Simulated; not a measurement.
Band offset of SrTiO3/BaTiO3 (001) on BaTiO3 by the potential line-up, from a (001) superlattice of 4 unit cells of SrTiO3 and 4 of BaTiO3 (both in the cubic perovskite type), in-plane lattice that of BaTiO3 strained by +1 %; the cell holds Sr4O24Ti8Ba4 (BaTiO3 held in this type, which need not be the stable form; untilted and non-polar, as the cell's symmetry holds it, where a distortion can lie lower). Offsets are the edge of BaTiO3 less that of SrTiO3.

Values marked by level come from PBE (plane waves to 420 eV, PAW); r2SCAN (plane waves to 500 eV, PAW); HSE06 (plane waves to 420 eV, PAW). Geometries and values that name no level are of the first. No spin–orbit coupling; the runs are not spin-polarised; PBE gaps are too small against experiment. Its k-point mesh 6×6×1, Fermi–Dirac width 0.01 eV. HSE06 ran on meshes of its own (5×5×5); its edges and gaps are taken over the mesh and over extra points off it, mostly where PBE has its edges.

```csv
quantity (eV),SrTiO3,BaTiO3
valence edge over the bulk's mean potential (HSE06),4.419,3.452
conduction edge over the same (HSE06),7.541,6.554
```

In the superlattice the mean electrostatic potential energy in BaTiO3 lies +0.869 eV against that in SrTiO3 (PBE).

Work out the offsets and the type of alignment.

Valence: 3.452 − (4.419) + (+0.869) = -0.10 eV. Conduction: 6.554 − (7.541) + (+0.869) = -0.12 eV. The junction is type II (staggered).
